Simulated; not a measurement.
## (BeSe)8/(ZnS)12 zinc blende (001) superlattice on BeSe

A (001) superlattice of 8 double layers of BeSe and 12 of ZnS (both in the zinc blende type), in-plane lattice that of BeSe; the cell holds Be8Se8Zn12S12; its two interfaces are unlike, and offsets are their mean. Offsets are the edge of ZnS less that of BeSe.

Methods: PBE (plane waves to 420 eV, PAW); HSE06 (plane waves to 420 eV, PAW); HSE06 with spin-orbit coupling (plane waves to 420 eV, PAW). Geometries and values that name no level are of the first. Values not marked SOC have no spin–orbit coupling; PBE gaps are too small against experiment. Its k-point mesh 7×7×1, Fermi–Dirac width 0.01 eV. HSE06 ran on meshes of its own (5×5×1, 6×6×4); its edges and gaps are taken over the mesh and over extra points off it, mostly where PBE has its edges.

The period is 55.16 Å and the in-plane lattice vector comes out as 3.662 Å. The strain of bulk ZnS held on this lattice, in plane and along the normal comes out as -4.88 %, then +5.44 % and the PBE gap of the superlattice over the mesh and listed points off it is 1.82 eV. The HSE06 gap of the superlattice over the mesh and listed points off it is 2.87 eV. The HSE06+SOC gap of the superlattice over the mesh and listed points off it comes out as 2.81 eV and the valence offset, ZnS less BeSe (PBE) is -0.13 eV. The conduction offset, ZnS less BeSe (PBE) is -0.78 eV, the alignment (PBE) is type II (staggered) and the valence offset, ZnS less BeSe (HSE06 edges on the PBE line-up) is -0.29 eV. The conduction offset, ZnS less BeSe (HSE06 edges on the PBE line-up) is -0.55 eV and the alignment (HSE06 edges on the PBE line-up) comes out as type II (staggered). The valence offset with the HSE06 line-up is -0.34 eV and the conduction offset with the HSE06 line-up comes out as -0.60 eV.

```xyz
40
Lattice="3.6615 0.0000 0.0000 0.0000 3.6615 0.0000 0.0000 0.0000 55.1603" Properties=species:S:1:pos:R:3 pbc="T T T"
Be     0.0000     0.0000    -0.0198
Se     1.8308     0.0000     1.2820
Be     1.8308     1.8308     2.5736
Se     0.0000     1.8308     3.8688
Be     0.0000     0.0000     5.1632
Se     1.8308     0.0000     6.4581
Be     1.8308     1.8308     7.7520
Se     0.0000     1.8308     9.0466
Be     0.0000     0.0000    10.3404
Se     1.8308     0.0000    11.6349
Be     1.8308     1.8308    12.9287
Se     0.0000     1.8308    14.2230
Be     0.0000     0.0000    15.5166
Se     1.8308     0.0000    16.8119
Be     1.8308     1.8308    18.1099
Se     0.0000     1.8308    19.3845
Zn     0.0000     0.0000    20.9805
S      1.8308     0.0000    22.4141
Zn     1.8308     1.8308    23.8503
S      0.0000     1.8308    25.2863
Zn     0.0000     0.0000    26.7214
S      1.8308     0.0000    28.1570
Zn     1.8308     1.8308    29.5919
S      0.0000     1.8308    31.0275
Zn     0.0000     0.0000    32.4623
S      1.8308     0.0000    33.8978
Zn     1.8308     1.8308    35.3326
S      0.0000     1.8308    36.7681
Zn     0.0000     0.0000    38.2029
S      1.8308     0.0000    39.6384
Zn     1.8308     1.8308    41.0732
S      0.0000     1.8308    42.5088
Zn     0.0000     0.0000    43.9436
S      1.8308     0.0000    45.3793
Zn     1.8308     1.8308    46.8142
S      0.0000     1.8308    48.2500
Zn     0.0000     0.0000    49.6850
S      1.8308     0.0000    51.1206
Zn     1.8308     1.8308    52.5550
S      0.0000     1.8308    54.0054
```
